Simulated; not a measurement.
A periodic model of amorphous silicon carbide (Si24C40): The frame is taken from the quench, at a set temperature of 300 K (mean kinetic temperature of the stretch 368 K), run with the CHGNet potential and a short-range wall. The volume is set by the preparation, not predicted. It is a model cell: composition and starting density were chosen by hand, and all elements were melted together. Levels lie close to the Fermi energy in this frame, and no moments were tried. The stretch lasted under a few ps.

```xyz
64
Lattice="8.8518 0.0000 0.0000 0.0000 8.8518 0.0000 0.0000 0.0000 8.8518" Properties=species:S:1:pos:R:3 pbc="T T T"
Si     4.4676     0.7028     0.0005
Si     5.8888     7.6729     5.3474
Si     4.1811     8.1968     2.6811
Si     5.8589     6.0981     3.6033
Si     8.3836     2.7603     8.8222
Si     3.6472     7.6258     6.0268
Si     2.9600     3.7406     8.5442
Si     2.6906     2.1911     2.2395
Si     3.3895     7.2635     0.7856
Si     1.0985     1.4652     6.9770
Si     0.0988     0.0478     2.3181
Si     0.7869     3.0160     4.3625
Si     7.5449     3.3566     5.7184
Si     1.0064     8.6731     8.6546
Si     7.8646     8.7688     6.1518
Si     0.0858     5.9270     3.4096
Si     6.5014     6.3804     0.2579
Si     4.3244     5.1258     0.9865
Si     1.3827     7.1225     5.7952
Si     6.3080     4.6022     7.1855
Si     2.9557     6.0496     3.1002
Si     0.1513     5.6345     8.6497
Si     3.6268     1.6266     4.7913
Si     1.6449     3.9136     6.5509
C      7.6303     6.7672     6.1176
C      6.8654     3.6706     0.8720
C      5.9580     7.9807     3.3727
C      7.9436     2.1371     4.1390
C      5.0769     3.7236     2.9641
C      7.5205     6.0739     7.4421
C      7.8971     2.0064     7.0380
C      1.5744     4.9348     2.8440
C      1.5208     3.5169     2.7350
C      2.1878     1.2332     8.5315
C      7.4089     5.1877     2.6575
C      3.5977     4.2741     6.8322
C      6.6522     3.7423     2.4278
C      4.7019     4.8278     6.2402
C      6.0244     4.5555     0.2537
C      2.8203     0.1977     3.7531
C      2.0572     2.3140     5.6159
C      1.7941     0.6645     2.8533
C      4.8090     6.0345     5.4031
C      6.8487     0.8734     7.4312
C      7.9060     6.0179     1.4683
C      2.6367     7.6151     4.4440
C      1.3406     6.9623     0.6273
C      6.0600     1.0233     1.0027
C      7.0805     0.7287     0.0735
C      4.4860     5.0649     2.9032
C      5.3508     0.8572     7.1920
C      7.8382     0.7003     4.3675
C      8.4003     0.8037     0.5710
C      4.2913     2.6416     3.2976
C      3.1404     2.0964     0.3948
C      0.1943     4.6076     5.4283
C      7.1114     0.2184     3.2073
C      8.8201     6.1070     5.2665
C      1.0105     3.9837     8.4392
C      7.1908     2.4371     2.8809
C      6.6237     1.2741     2.3265
C      0.2282     7.0052     1.7922
C      0.8236     8.5294     6.7381
C      4.7575     0.4781     5.9629
```

Level of theory: PBE, scalar-relativistic without spin-orbit coupling (plane waves to 420 eV, PAW). Sampling: one k-point at (1/4, 1/4, 1/4); Fermi-Dirac width 0.05 eV; no spin polarisation. One k-point is coarse where levels lie close to the Fermi energy, as here: forces can move by some tenths of an eV/Å on a denser mesh.

What static pressure (without the ions' kinetic part) does the frame have on this sampling and cutoff?

0.11 GPa

Give the forces on the atoms.


| atom | Fx | Fy | Fz |
|---|---|---|---|
| Si1 | -0.54 | 0.91 | 0.17 |
| Si2 | 0.63 | 0.14 | -0.61 |
| Si3 | 1.14 | 1.39 | 1.10 |
| Si4 | 0.70 | -0.50 | -1.14 |
| Si5 | 0.21 | -0.73 | -0.31 |
| Si6 | -0.28 | -1.20 | 0.44 |
| Si7 | 0.75 | 1.10 | 1.26 |
| Si8 | 0.01 | 0.55 | -0.33 |
| Si9 | -1.17 | 0.10 | -1.55 |
| Si10 | 0.84 | -0.43 | -1.33 |
| Si11 | 0.28 | -0.49 | -0.80 |
| Si12 | 0.14 | 0.36 | -1.15 |
| Si13 | 0.47 | -0.55 | 0.29 |
| Si14 | 0.58 | -1.06 | -0.01 |
| Si15 | 2.27 | -1.26 | -0.44 |
| Si16 | 0.98 | -1.27 | -0.53 |
| Si17 | 0.27 | 2.03 | -0.34 |
| Si18 | 0.24 | 0.21 | -0.35 |
| Si19 | 1.65 | 0.73 | 0.43 |
| Si20 | -0.31 | 0.13 | 0.21 |
| Si21 | 0.05 | 0.36 | 0.79 |
| Si22 | 0.86 | 0.22 | 0.76 |
| Si23 | 1.04 | -1.22 | -0.56 |
| Si24 | 0.30 | 2.76 | -1.25 |
| C25 | 0.66 | 0.59 | -1.10 |
| C26 | -0.34 | -0.69 | 1.62 |
| C27 | 0.80 | -1.31 | 1.45 |
| C28 | -1.19 | 0.63 | -0.21 |
| C29 | 0.40 | 1.22 | -0.13 |
| C30 | -0.45 | 0.60 | -0.50 |
| C31 | 1.09 | 1.83 | 1.02 |
| C32 | -0.16 | -1.37 | 0.68 |
| C33 | 0.20 | 2.45 | 0.24 |
| C34 | -0.52 | -0.36 | -1.04 |
| C35 | -1.45 | -0.49 | 1.35 |
| C36 | -1.94 | 0.39 | 0.47 |
| C37 | 1.50 | -0.33 | -0.58 |
| C38 | -0.05 | 1.47 | 1.42 |
| C39 | -1.60 | -1.04 | -2.58 |
| C40 | -0.62 | -2.21 | 0.84 |
| C41 | -1.69 | 0.81 | -0.13 |
| C42 | -0.87 | 0.91 | -1.07 |
| C43 | -0.18 | 0.98 | -0.41 |
| C44 | -0.81 | 0.16 | 0.55 |
| C45 | 0.51 | 0.46 | -1.79 |
| C46 | 0.15 | 1.17 | -1.56 |
| C47 | -1.31 | 1.06 | 0.07 |
| C48 | 0.34 | -0.24 | -0.75 |
| C49 | -1.21 | -0.06 | 0.54 |
| C50 | 0.91 | -0.26 | -1.27 |
| C51 | 0.39 | 0.32 | 1.35 |
| C52 | -0.80 | 0.00 | 0.55 |
| C53 | 3.08 | 0.14 | 0.76 |
| C54 | -1.20 | -2.29 | 0.63 |
| C55 | -0.03 | -2.30 | 0.06 |
| C56 | 0.50 | -2.86 | 0.48 |
| C57 | -2.42 | -2.63 | 0.37 |
| C58 | -1.99 | -0.23 | 0.76 |
| C59 | 0.98 | -0.60 | -1.28 |
| C60 | -0.15 | -0.13 | 0.91 |
| C61 | 0.77 | 1.10 | 1.39 |
| C62 | -0.27 | 0.95 | 1.56 |
| C63 | -1.51 | 1.04 | 1.07 |
| C64 | -0.62 | -1.14 | -0.52 |
(forces in eV/Å)
